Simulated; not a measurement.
Partial pair distribution functions of a relaxed model of amorphous carbon (C150), broadened by 0.06 Å; density 2.52 g/cm³. The numbers are results of PBE, scalar-relativistic without spin-orbit coupling (plane waves to 420 eV, PAW), not measurements.

It comes from a melt-quench run on a machine-learned potential (CHGNet), relaxed afterwards by DFT. The hot cell started wider than the set density and was brought back towards it in steps. It is the lowest in DFT energy of 4 quenches. It is a model cell: composition and starting density were chosen by hand, and all elements were melted together. No dispersion term was used. Its density started from a set value of 2.58 and ended at 2.52 g/cm³. Cooling (nominally 1600 K/ps over its main leg) ran many orders faster than in experiment, which tends to leave more defects and strain. A cell of this size samples the disorder only roughly. The volume was held where the preparation left it and the shape relaxed, at a PBE pressure of 5.0 GPa. Stress components on the final sampling reach 5.0 GPa. On a 2×2×2 Γ-centred mesh force components of up to 0.17 eV/Å stay, since the relaxation ran on one k-point at (1/4, 1/4, 1/4).

```json
[
 {"r (Å)": "1.15", "g C-C": "0.00"},
 {"r (Å)": "1.25", "g C-C": "0.25"},
 {"r (Å)": "1.35", "g C-C": "2.39"},
 {"r (Å)": "1.45", "g C-C": "3.87"},
 {"r (Å)": "1.55", "g C-C": "2.27"},
 {"r (Å)": "1.65", "g C-C": "0.61"},
 {"r (Å)": "1.75", "g C-C": "0.10"},
 {"r (Å)": "1.85", "g C-C": "0.01"},
 {"r (Å)": "1.95", "g C-C": "0.01"},
 {"r (Å)": "2.05", "g C-C": "0.03"},
 {"r (Å)": "2.15", "g C-C": "0.10"},
 {"r (Å)": "2.25", "g C-C": "0.63"},
 {"r (Å)": "2.35", "g C-C": "1.53"},
 {"r (Å)": "2.45", "g C-C": "1.96"},
 {"r (Å)": "2.55", "g C-C": "1.65"},
 {"r (Å)": "2.65", "g C-C": "1.22"},
 {"r (Å)": "2.75", "g C-C": "0.97"},
 {"r (Å)": "2.85", "g C-C": "0.87"},
 {"r (Å)": "2.95", "g C-C": "0.84"},
 {"r (Å)": "3.05", "g C-C": "0.78"},
 {"r (Å)": "3.15", "g C-C": "0.82"},
 {"r (Å)": "3.25", "g C-C": "0.83"},
 {"r (Å)": "3.35", "g C-C": "0.84"},
 {"r (Å)": "3.45", "g C-C": "1.00"},
 {"r (Å)": "3.55", "g C-C": "1.06"},
 {"r (Å)": "3.65", "g C-C": "1.19"},
 {"r (Å)": "3.75", "g C-C": "1.32"},
 {"r (Å)": "3.85", "g C-C": "1.18"},
 {"r (Å)": "3.95", "g C-C": "0.99"},
 {"r (Å)": "4.05", "g C-C": "0.95"},
 {"r (Å)": "4.15", "g C-C": "0.92"},
 {"r (Å)": "4.25", "g C-C": "0.97"},
 {"r (Å)": "4.35", "g C-C": "0.98"},
 {"r (Å)": "4.45", "g C-C": "0.97"},
 {"r (Å)": "4.55", "g C-C": "1.02"},
 {"r (Å)": "4.65", "g C-C": "1.02"},
 {"r (Å)": "4.75", "g C-C": "1.06"},
 {"r (Å)": "4.85", "g C-C": "1.12"},
 {"r (Å)": "4.95", "g C-C": "1.09"},
 {"r (Å)": "5.05", "g C-C": "0.98"},
 {"r (Å)": "5.15", "g C-C": "0.97"}
]
```

Within 1.82 Å each C has 3.23 C neighbours on average.
